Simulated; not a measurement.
The phase is hypothetical: niobium placed on the diamond structure type.

By PBEsol, the system below comes out a metal.

Crystal: Nb (Fd-3m, diamond, not the ambient phase, which is bcc, 2 atoms a cell, 24.6 Å³ an atom); planes in its conventional cell.

Level of theory: PBEsol (plane waves, PAW).

G/A = (e²/h) × open channels of both spins per area, as a mean over 0.1 eV about the Fermi level, without spin polarisation or spin-orbit coupling, for the cells as given.

```json
[
 {"plane": "(001)", "area (Å²)": "16.9", "G/A (10¹⁵ S/m²)": "1.0"},
 {"plane": "(110)", "area (Å²)": "23.9", "G/A (10¹⁵ S/m²)": "…"},
 {"plane": "(111)", "area (Å²)": "14.6", "G/A (10¹⁵ S/m²)": "…"}
]
```

Task: Fill in the missing entries.

Result: 
- (110), G/A (10¹⁵ S/m²): 1.1
- (111), G/A (10¹⁵ S/m²): 1.1
